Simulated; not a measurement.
Base system: a 24-atom supercell of BAs in the zinc blende structure (space group F-43m, No. 216; a = 4.809 Å) at its relaxed geometry.

(Cell as relaxed with PBE.)

Levels (PAW, earlier PAW set): PBE (420 eV, scalar-relativistic without spin-orbit coupling); PBEsol (420 eV, without spin-orbit coupling).

Each level relaxes its own structure.

Modification: one B atom is added in an open site, starting 2.08 Å from the nearest host atom, atoms relaxed at fixed cell, starting from a slightly rattled geometry.

```tsv
quantity	PBE	PBEsol
final site of the added atom	3 B at 1.81 Å and 3 As at 2.21 Å	3 B at 1.82 Å and 3 As at 2.15 Å
total moment of the cell	0.0 μB	0.1 μB
largest displacement of a host atom from its site in the perfect cell	0.17 Å	0.14 Å
```

They agree on the kind of site the added atom takes, with three B and three As neighbours; the As neighbours are somewhat nearer with PBEsol. The total moments of 0.0 and 0.1 μB are too close to tell apart on this coarse mesh. Neither level is exact; PBEsol is the comparison here, not a measurement.

BAs itself is non-magnetic, but the added B atom makes the number of electrons odd, so an isolated neutral interstitial would carry an unpaired spin. The near-zero moments here belong to the small, gapless cell and shouldn't be read as those of a dilute defect. In so small a cell the defect repeats every few ångströms: this is an ordered compound, not a dilute defect. The mesh was chosen for an insulator and is coarse for the gapless case. Seeded moments were not kept for B interstitial (started 2.08 Å from the nearest host atom) and B interstitial (started 2.06 Å from the nearest host atom).
